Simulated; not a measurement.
Start of a relaxation of MoSe2 on SnS2 (SnS2 octahedral (1T); MoSe2 trigonal-prismatic (1H); layers strained to one cell):

```
CELL_PARAMETERS angstrom
      9.69479     0.00000     0.00000
     -4.84740     8.39594     0.00000
      0.00000     0.00000    27.50000
ATOMIC_POSITIONS crystal
  S  0.23810 0.04762 0.32727
  S  0.38095 0.47619 0.32727
  S  0.52381 0.90476 0.32727
  S  0.66667 0.33333 0.32727
  S  0.80952 0.76190 0.32727
  S  0.95238 0.19048 0.32727
  S  0.09524 0.61905 0.32727
  Sn 0.00000 0.00000 0.38109
  Sn 0.14286 0.42857 0.38109
  Sn 0.28571 0.85714 0.38109
  Sn 0.42857 0.28571 0.38109
  Sn 0.57143 0.71429 0.38109
  Sn 0.71429 0.14286 0.38109
  Sn 0.85714 0.57143 0.38109
  S  0.19048 0.23809 0.43491
  S  0.33333 0.66667 0.43491
  S  0.47619 0.09524 0.43491
  S  0.61905 0.52381 0.43491
  S  0.76190 0.95238 0.43491
  S  0.90476 0.38095 0.43491
  S  0.04762 0.80952 0.43491
  Se 0.88889 0.11111 0.55127
  Se 0.88889 0.44444 0.55127
  Se 0.88889 0.77778 0.55127
  Se 0.22222 0.11111 0.55127
  Se 0.22222 0.44444 0.55127
  Se 0.22222 0.77778 0.55127
  Se 0.55556 0.11111 0.55127
  Se 0.55556 0.44444 0.55127
  Se 0.55556 0.77778 0.55127
  Mo 0.00000 0.00000 0.61200
  Mo 0.00000 0.33333 0.61200
  Mo 0.00000 0.66667 0.61200
  Mo 0.33333 0.00000 0.61200
  Mo 0.33333 0.33333 0.61200
  Mo 0.33333 0.66667 0.61200
  Mo 0.66667 0.00000 0.61200
  Mo 0.66667 0.33333 0.61200
  Mo 0.66667 0.66667 0.61200
  Se 0.88889 0.11111 0.67273
  Se 0.88889 0.44444 0.67273
  Se 0.88889 0.77778 0.67273
  Se 0.22222 0.11111 0.67273
  Se 0.22222 0.44444 0.67273
  Se 0.22222 0.77778 0.67273
  Se 0.55556 0.11111 0.67273
  Se 0.55556 0.44444 0.67273
  Se 0.55556 0.77778 0.67273
```

Level of theory: PBE+D3(BJ) (plane waves to 420 eV, PAW). Spin–orbit coupling is left out; the runs are not spin-polarised. Its k-point mesh 4×4×1, Fermi–Dirac width 0.01 eV. A dipole correction is on.

Held fixed: the whole cell; free forces relaxed under 0.02 eV/Å.

### Question
What does it relax into, and how much energy is released?

### Answer
The energy falls by 0.103 eV, and the end has space group P3, which the start had and the run cannot lower; the largest move of an atom within the cell is 0.075 Å (Se47).

```
CELL_PARAMETERS angstrom
      9.69479     0.00000     0.00000
     -4.84740     8.39594     0.00000
      0.00000     0.00000    27.50000
ATOMIC_POSITIONS crystal
  S  0.23699 0.04752 0.32496
  S  0.38089 0.47610 0.32495
  S  0.52390 0.90479 0.32495
  S  0.66667 0.33333 0.32487
  S  0.81053 0.76301 0.32496
  S  0.95248 0.18947 0.32496
  S  0.09521 0.61911 0.32495
  Sn 0.00000 0.00000 0.37932
  Sn 0.14287 0.42833 0.37887
  Sn 0.28546 0.85713 0.37887
  Sn 0.42848 0.28579 0.37880
  Sn 0.57167 0.71454 0.37887
  Sn 0.71421 0.14269 0.37880
  Sn 0.85731 0.57152 0.37880
  S  0.19088 0.23913 0.43316
  S  0.33333 0.66667 0.43306
  S  0.47514 0.09525 0.43258
  S  0.62011 0.52486 0.43258
  S  0.76087 0.95176 0.43316
  S  0.90475 0.37989 0.43258
  S  0.04824 0.80912 0.43316
  Se 0.88969 0.11237 0.55196
  Se 0.88818 0.44553 0.55262
  Se 0.88763 0.77732 0.55196
  Se 0.22268 0.11031 0.55196
  Se 0.22184 0.44428 0.55185
  Se 0.22244 0.77816 0.55185
  Se 0.55735 0.11182 0.55262
  Se 0.55447 0.44265 0.55262
  Se 0.55572 0.77756 0.55185
  Mo 0.00000 0.00000 0.61339
  Mo 0.00008 0.33408 0.61366
  Mo 0.00015 0.66759 0.61368
  Mo 0.33400 0.99992 0.61366
  Mo 0.33241 0.33256 0.61368
  Mo 0.33333 0.66667 0.61341
  Mo 0.66744 0.99985 0.61368
  Mo 0.66667 0.33333 0.61424
  Mo 0.66592 0.66600 0.61366
  Se 0.88960 0.11151 0.67516
  Se 0.88952 0.44545 0.67545
  Se 0.88849 0.77810 0.67516
  Se 0.22190 0.11040 0.67516
  Se 0.22219 0.44472 0.67517
  Se 0.22253 0.77781 0.67517
  Se 0.55593 0.11048 0.67545
  Se 0.55455 0.44407 0.67545
  Se 0.55528 0.77747 0.67517
```
